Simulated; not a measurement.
A 46-atom cell of Cu vacancy + Al vacancy in CuAl2 (I4/mcm), charge 0, off equilibrium (a step of a relaxation). The numbers are results of PBE, PAW (plane waves to 420 eV), not measurements. 4×4×4 shifted k-points, no spin polarisation. The relaxation began from host sites. No random moves were made; the vacancy pair leaves the cell without symmetry (P1).

```
46
Lattice="6.057 6.057 0.000 -6.057 6.057 0.000 0.000 0.000 9.753" Properties=species:S:1:pos:R:3 pbc="T T T"
Al    -3.988     5.098     0.000
Al     0.960     2.069     0.000
Al    -0.960     3.988     0.000
Al    -2.069     5.098     2.438
Al    -3.988     7.017     2.438
Al     0.960     3.988     2.438
Al    -2.069     7.017     0.000
Al     2.069     5.098     0.000
Al    -0.960     8.126     2.438
Al     3.988     5.098     2.438
Al     2.069     7.017     2.438
Al     0.960     8.126     0.000
Al    -0.960    10.046     0.000
Al     3.988     7.017     0.000
Al     0.960    10.046     2.438
Cu     0.000     0.000     3.658
Cu    -3.029     3.029     1.219
Cu    -3.029     3.029     3.658
Cu     3.029     3.029     1.219
Cu     3.029     3.029     3.658
Cu     0.000     6.057     1.219
Cu     0.000     6.057     3.658
Al    -0.960     2.069     7.315
Al    -3.988     5.098     4.877
Al     0.960     2.069     4.877
Al    -0.960     3.988     4.877
Al    -2.069     5.098     7.315
Al    -3.988     7.017     7.315
Al     0.960     3.988     7.315
Al    -2.069     7.017     4.877
Al     2.069     5.098     4.877
Al    -0.960     8.126     7.315
Al     3.988     5.098     7.315
Al     2.069     7.017     7.315
Al     0.960     8.126     4.877
Al    -0.960    10.046     4.877
Al     3.988     7.017     4.877
Al     0.960    10.046     7.315
Cu     0.000     0.000     6.096
Cu     0.000     0.000     8.534
Cu    -3.029     3.029     6.096
Cu    -3.029     3.029     8.534
Cu     3.029     3.029     6.096
Cu     3.029     3.029     8.534
Cu     0.000     6.057     6.096
Cu     0.000     6.057     8.534
```

Problem. Which atoms (counted from 1) feel the largest forces, and how much energy is released by the end of this relaxation?

Solution. 
| atom | Fx | Fy | Fz | size (eV/Å) |
|---|---|---|---|---|
| Cu40 | -0.01 | 0.03 | 0.59 | 0.59 |
| Cu16 | 0.09 | -0.14 | -0.41 | 0.45 |
| Al10 | 0.35 | 0.02 | -0.01 | 0.36 |
| Al1 | -0.35 | 0.05 | 0.03 | 0.35 |
| Al15 | -0.09 | 0.33 | -0.06 | 0.35 |
| Al13 | 0.13 | 0.32 | 0.00 | 0.34 |
Relaxation lowers the energy by 0.16 eV.
